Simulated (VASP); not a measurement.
**CaO: energy against strain**

CaO (rock salt, Fm-3m, 13.911 Å³/atom and stress up to 0.18 GPa in the unstrained cell, whose lattice constant was set and not relaxed, cube axes along x, y and z) under an equal strain ε along x and y, with z held. r2SCAN in VASP (plane waves, PAW), 600 eV, 12×12×12 Γ-centred mesh, Gaussian smearing 0.05 eV; ions are relaxed, or left where forces stay under 0.02 eV/Å, within the symmetry of each cell.

Here s stands for strain and y for E less E0.

| strain (%) | E less E0 (meV/atom) |
|---|---|
| -1.50 | 6.29 |
| -1.00 | 2.80 |
| -0.50 | 0.72 |
| 0.00 | 0.00 |
| 0.50 | 0.55 |
| 1.00 | 2.28 |
| 1.50 | 5.14 |
| 3.00 | ? |

Problem. Fit y against s with a parabola, and predict the withheld value at s = 3.00.

Solution. Least squares gives y = 0.000 - 0.3329·s + 2.5400·s². Residuals (row less fit): 0.076, -0.073, -0.081, 0.000, 0.081, 0.073, -0.076; standard error 0.094 (degrees of freedom: 4). Twice the quadratic coefficient over the volume, 2 × 2.5400 meV × 10⁴ × 0.1602 / 13.911 Å³, is the elastic constants 2(C11 + C12) = 585 ± 9 GPa (± standard error of the fit, which holds the terms cut off). At the withheld row, y = 0.000 - 0.3329 × 3.0 + 2.5400 × 3.0² = 21.861 meV/atom. The calculation gives 19.86 meV/atom, 2.001 meV/atom below the prediction (10.1 % of the range of y in the table). The row lies outside the fitted rows, so this is an extrapolation. From the scatter of the fitted rows alone, a prediction at this place has a standard error of 0.359 meV/atom, so the miss is 5.6 times that.

A polynomial of degree 3 through the 12 other runs of the series gives 19.77 there, so most of the miss is curvature that the fit leaves out. Rows are the converged runs of the series near zero and its far end, less any whose ions stayed unrelaxed beside relaxed ones; series whose fitted rows scatter by over a few per cent of the range, as at a crossing or softening among them, aren't shown in this form. Most that stay on the fit to the last digits aren't either.
